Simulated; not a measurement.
Consider a (110) superlattice of 7 layers of AlP and 7 of AlAs (both in the zinc blende type), in-plane lattice that of AlAs; the cell holds Al14P7As7. Offsets are the edge of AlAs less that of AlP.

Methods: PBE (plane waves to 420 eV, PAW); HSE06 (plane waves to 420 eV, PAW). Geometries and values that name no level are of the first. Scalar-relativistic, without spin–orbit coupling; PBE gaps are too small against experiment. Its k-point mesh 6×4×1, Fermi–Dirac width 0.01 eV. HSE06 ran on meshes of its own (5×4×5); its edges and gaps are taken over the mesh and over extra points off it, mostly where PBE has its edges.

### Question
Predict its period, gap and band alignment.

### Answer
period: 27.52 Å
in-plane lattice vector: 4.051 Å
strain of bulk AlP held on this lattice, in plane and along the normal: +4.01 and +3.97 %, then -2.02 %
PBE gap of the superlattice over the mesh and listed points off it: 1.33 eV
valence offset, AlAs less AlP (PBE): +0.17 eV
conduction offset, AlAs less AlP (PBE): +0.28 eV
alignment (PBE): type II (staggered)
valence offset, AlAs less AlP (HSE06 edges on the PBE line-up): +0.20 eV
conduction offset, AlAs less AlP (HSE06 edges on the PBE line-up): +0.26 eV
alignment (HSE06 edges on the PBE line-up): type II (staggered)
